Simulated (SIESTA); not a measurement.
SIESTA is run on NaNbO3 (Pnma, 20 atoms in the cell), and the run fails. The aim is a self-consistent single point with DFT, GGA PBE, numerical atomic orbitals DZP, PseudoDojo PBE standard norm-conserving potentials (rewritten from UPF to PSML).

Cell that was meant: a = 5.6115 Å, b = 7.9095 Å, c = 5.5628 Å, α = 90.00°, β = 90.00°, γ = 90.00°.

Part of the input:

```
OccupationFunction           FD
ElectronicTemperature        116.05 K

MaxSCFIterations             2
SCF.Mixer.Method             Pulay
SCF.Mixer.Weight             0.25
SCF.Mixer.History            8
```

Output (repeated stretches shortened):

```
        iscf     Eharris(eV)        E_KS(eV)     FreeEng(eV)     dDmax    Ef(eV) dHmax(eV)
   scf:    1   -16934.454986   -17099.865183   -17099.865183  0.738490 -7.763876 16.302427
   scf:    2   -17201.689204   -17164.488308   -17164.488308  0.423827 -5.799139  5.713871
SCF_NOT_CONV: SCF did not converge in maximum number of steps (required).
SCF_NOT_CONV: SCF did not converge in maximum number of steps (required).
Geom step, scf iteration, dDmax, dHmax:    0     2      0.423827     0.419962
Geom step, scf iteration, dDmax, dHmax:    0     2      0.423827     0.419962

ABNORMAL_TERMINATION
ABNORMAL_TERMINATION
Stopping Program from Node:    0
Stopping Program from Node:    0
```

Q: What caused this, and what should be changed?

A: The fault is an iteration limit that is too low. The loop is cut before its threshold is met, so whatever is printed at the end is not self-consistent. To fix it, raise the limit, or leave it to the default. The run ended unconverged after 2 iterations.

The sound input it was made from differs as follows (other fixes are possible):
```diff
-MaxSCFIterations             2
+MaxSCFIterations             150
```

With that input, the run converged in 14 iterations: free energy E − TS -17169.9645 eV; top of the valence band (on the code's own zero) -7.28 eV; gap on the k-point mesh 1.62 eV; pressure -0.42 GPa; largest force (vector length) 0.086 eV/Å (DFT, GGA PBE, numerical atomic orbitals DZP, PseudoDojo PBE standard norm-conserving potentials (rewritten from UPF to PSML)).

On the sound input: the starting cell comes from a database of computed structures (which also holds hypothetical and non-ambient phases and stackings), without a prior relaxation at this level. Values carry the incompleteness of an atom-centred basis.
